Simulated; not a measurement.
A stack in vacuum: 2 layers of TiS2, started at parallel, no shift (TiS2 octahedral (1T); facing atoms over hollows or bridges).

Levels used, each named beside its values: PBE+D3(BJ) (plane waves to 420 eV, PAW); PBE (plane waves to 420 eV, PAW); r2SCAN (plane waves to 500 eV, PAW). Geometries and values that name no level are of the first. No spin–orbit coupling; the runs are not spin-polarised. Its k-point mesh 15×15×1, Fermi–Dirac width 0.05 eV. A dipole correction is on.

Predict its spacing and binding.

The gap between facing atomic planes is 2.72 Å, the step of the vacuum level across the stack (top less bottom) is 0.00 eV and the interaction energy of the frozen layers comes out as -31.6 meV/Å². The interaction energy without the D3 term at this geometry is +5.2 meV/Å² and the interaction energy at r2SCAN, without a dispersion term, at this geometry is -2.0 meV/Å². The spacing and interaction energy when relaxed at plain PBE (a flat surface, so the spacing is loose) is 3.7 Å and -0.9 meV/Å² and the work functions of the lower and upper faces comes out as 5.83 and 5.83 eV.
